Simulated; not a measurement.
# MgO, alloy series

The reference is MgO in the rock salt structure (space group Fm-3m, No. 225; a = 4.254 Å).

The other end (x = 1) is SrO in the rock salt structure (space group Fm-3m, No. 225): 17.53 Å³/atom, gap 3.33 eV.

Sr replaces a fraction x of Mg; each row is one arrangement (x, atoms in the cell, starting space group or random), fully relaxed.

The values are results of PBE (PAW; 420 eV plane waves; without spin-orbit coupling), earlier PAW set, not measurements.

Candidates:
(a) x(Sr) = 0.75, 8 atoms, C2/m
(b) x(Sr) = 0.5, 8 atoms, I4_1/amd
(c) x(Sr) = 0.5, 8 atoms, C2/m

Base values:

- Volume per atom = 9.63 Å³

**Question.** Order them by volume per atom, lowest first.

**Answer.** (c) x(Sr) = 0.5, 8 atoms, C2/m (13.82 Å³), (b) x(Sr) = 0.5, 8 atoms, I4_1/amd (13.90 Å³), (a) x(Sr) = 0.75, 8 atoms, C2/m (15.60 Å³)

These are small ordered cells, not random alloys; other orderings at the same x differ. Whether these cells are dynamically stable was not tested.
